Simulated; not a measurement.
**A O vacancy (surface) in a 3x3 cell of the 1x1 (100) surface of rock-salt MgO (cut with top plane Mg + O)**

Host crystal: rock-salt MgO, with a band gap (PBE, scalar-relativistic without spin-orbit coupling).

These are r2SCAN, at the PBE geometry and the start's symmetry (plane waves to 500 eV, PAW) values and carry that method's errors.

Model: 71-atom slab, 6.4 Å thick at the start (thin: gaps and levels are the slab's own), 2x2x1 mesh, Fermi-Dirac 0.01 eV, dipole correction, single point; on the structure that PBE left under its start's symmetry; spin-polarised from one start with parallel moments (other orders not tried), no spin-orbit, no U. The starting moment vanished. The program's check for a lower electronic state was not made.

- formation energy against ½ O2(g) at the same level: 6.56 eV
- gap of the slab on its k-mesh: 1.42 eV
- highest filled level below the top vacuum level: 3.07 eV
- change of the step from the bottom to the top vacuum level, against the clean slab: 0.46 eV
- magnetic moment of the cell: 0.00 μB
